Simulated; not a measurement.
Consider GaS in the beta-GaS type structure (space group P6_3/mmc, No. 194; a = 3.591 Å, c = 15.449 Å; layered, stacked along the Cartesian z axis).

All numbers come from PBE-D3(BJ) (plane waves to 420 eV, PAW, without spin-orbit coupling).

Before the change:

The band gap is 1.56 eV.

One thing is altered: a free-standing slab of 4 layers (16 atoms, 4 a layer) is cut normal to the stacking axis, with 15 Å of vacuum and the in-plane cell relaxed.

### Question
What happens to the gap character?

### Answer
The gap character is indirect, Γ → M.

### Question
Predict the new excess energy per area of both faces.

### Answer
The excess energy per area of both faces (slab less bulk energy over the cell's area: twice a surface energy) comes out as 0.30 J/m².

### Question
How does this affect the band gap?

### Answer
The band gap goes up by 0.21 eV, from 1.56 eV to 1.77 eV.

Slab and bulk use different k-meshes, which limits the precision of the excess energy. Whether these cells are dynamically stable was not tested. k-point labels follow each cell's own Brillouin zone.

The program is an electronic-structure code.
